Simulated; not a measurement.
**C under a change: tensor shear ε_xy = −2.01 %**

Base system: C in the diamond structure (space group Fd-3m, No. 227; a = 3.554 Å). Axes: x, y, z lie along the cube axes.

Modification: a pure shear with ε_xy = ε_yx = -0.0201, atoms relaxed at fixed cell.

All numbers come from PBEsol (plane waves to 420 eV, PAW, scalar-relativistic without spin-orbit coupling). Γ-centred 16×16×16 mesh, Fermi–Dirac width 0.05 eV.

Space group: Imma (No. 74) (base Fd-3m (No. 227))
Shortest interatomic distance: 1.521 Å (base 1.539 Å)
Energy relative to the base (free energy F): +16 meV/atom
Pressure (mean of the normal stresses, compression positive): 0.76 GPa (base 0.00 GPa)
Band gap: 3.73 eV (base 4.03 eV)
Gap character: indirect, Γ → Γ–X (88 % along)
Valence-band top at Γ (three highest levels, from the VBM): 0.00, -0.12, -0.15 eV (base 0.00, 0.00, 0.00 eV)
Valley order (the lowest conduction-band minima on the path, energy above the VBM, named in the base's zone): a point along [001], about 1.5 Å⁻¹ from Γ 3.73 eV; a point along [010], about 1.3 Å⁻¹ from Γ 3.96 eV; Γ 4.93 eV (base a point along ⟨100⟩, about 1.3 Å⁻¹ from Γ 4.03 eV)
Stress (xx, yy, zz, yz, xz, xy; compression positive): (1.09, 1.09, 0.10, 0.00, 0.00, 23.08) GPa

Cost of the whole job for the changed cell (relaxation, final SCF and bands): roughly 25 core-seconds.

The cells carry an imposed strain or load. No phonon test of stability was made. k-point labels follow each cell's own Brillouin zone.

The program is a quantum-chemistry and plane-wave code.
